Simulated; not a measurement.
The parent structure is HfN in the rock salt structure (space group Fm-3m, No. 225; a = 4.526 Å; relaxed with 0.1 eV smearing).

Structures relaxed with r2SCAN, PAW, 500 eV (no spin-orbit coupling), earlier PAW set.

Base:

Simulated powder pattern, Cu Kα, λ = 1.54184 Å (kinematic, ideal powder, no thermal factors, no anomalous dispersion; the 10 strongest lines at most, above 2 %, up to 2θ = 90°):

```
2θ (°)  I/Imax (%)    hkl
------  ----------  -----
34.32          100  (111)
39.83           68  (200)
57.60           46  (220)
68.79           44  (311)
72.32           16  (222)
85.89          7.7  (400)
```

The change: the cell is scaled by 1.0090 in all directions, atoms relaxed at fixed cell.

**Question.** How do the reflections move or split?

**Answer.** 
Simulated powder pattern, Cu Kα, λ = 1.54184 Å (kinematic, ideal powder, no thermal factors, no anomalous dispersion; the 10 strongest lines at most, above 2 %, up to 2θ = 90°):

```csv
2θ (°),I/Imax (%),hkl
34.00,100,(111)
39.46,68,(200)
57.04,47,(220)
68.09,44,(311)
71.57,16,(222)
84.94,7.7,(400)
```

The indices refer to the base's conventional cell; one index is shown for lines that coincide.

The cells carry an imposed strain or load. Stability against distortions was not tested. The final runs are not spin-polarised.
